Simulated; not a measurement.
System: AlSiCN (P3m1, No. 156, 4 atoms in the cell; start mp-1227998). Method: HSE06 form with 20 % exact exchange (PAW).

Numerical settings: plane-wave cutoff 460 eV, 9×9×6 k mesh (along the axes of the cell as run), Fermi–Dirac smearing 0.01 eV, scalar-relativistic PAW data made under PBE.

Cell (relaxed with PBEsol):

```cif
data_CAlNSi
_chemical_formula_sum 'Al1 Si1 C1 N1'
_space_group_name_H-M_alt 'P3m1'
_space_group_IT_number 156
_space_group_name_Hall 'P 3 -2"'
_cell_length_a 3.09407
_cell_length_b 3.09407
_cell_length_c 5.02683
_cell_angle_alpha 90.000
_cell_angle_beta 90.000
_cell_angle_gamma 120.000
loop_
_atom_site_label
_atom_site_type_symbol
_atom_site_symmetry_multiplicity
_atom_site_Wyckoff_symbol
_atom_site_fract_x
_atom_site_fract_y
_atom_site_fract_z
_atom_site_occupancy
Al1 Al 1 b 0.33333 0.66667 0.50719 1
Si1 Si 1 c 0.66667 0.33333 0.99732 1
C1 C 1 b 0.33333 0.66667 0.10847 1
N1 N 1 c 0.66667 0.33333 0.63701 1
```

Give the computed band gap.


* **band gap**: 4.22 eV (on the SCF k mesh)

Note: cell and atoms aren't relaxed at this level (pressure -0.6 GPa).

Static lattice: no zero-point or thermal effects.

Computing time: around 3 core-minutes (rough).

A start named mp-… is a Materials Project structure, which need not be a measured phase.
